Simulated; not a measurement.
Starting structure for a constructed model of the (100) surface of fcc Al, a layer of Fe in place of the second plane (bottom of the slab: a bare face, its two planes held).

```xyz
6
Lattice="2.8581 0.0000 0.0000 0.0000 2.8581 0.0000 0.0000 0.0000 26.5000" Properties=species:S:1:pos:R:3 pbc="T T T"
Al     1.4290     1.4290     8.1316
Al     0.0000     0.0000    10.1525
Al     1.4290     1.4290    12.1735
Al     0.0000     0.0000    14.1945
Fe     1.4290     1.4290    16.2815
Al     0.0000     0.0000    18.3684
```

All values below come from PBE (plane waves to 420 eV, PAW).

Slab: 6 atoms, 10.2 Å thick at the start (thin: gaps and levels are the slab's own); k 13x13x1, smearing 0.1 eV, dipole-corrected; 2 atoms held, the rest relaxed; start symmetry kept, larger cells not searched; spin-polarised, no spin-orbit, no U. Held atoms (counted from 1): 1, 2.

Q: Which atoms move most when this structure relaxes, how far, and what energy is gained?

A: the energy falls by 1.09 eV; 1 Al–Al bonds formed. The run ends with a moment of 0.0 μB a cell. It is one candidate, not shown to be the stable structure of the face. Moves over a fifth of the largest (Å, atoms counted from 1):

| atom | Δx | Δy | Δz |
|---|---|---|---|
| Al6 | 0.00 | 0.00 | -1.21 |
| Fe5 | 0.00 | 0.00 | -0.38 |

Path of the relaxation:

```
step  E − E_final (eV)  largest force component (eV/Å)
----  ----------------  ------------------------------
1                1.087                           1.066
2                0.765                           0.815
4                0.335                           0.984
5                0.094                           0.712
6                0.057                           0.522
7                0.006                           0.056
9                0.000                           0.032
10               0.000                           0.007
```
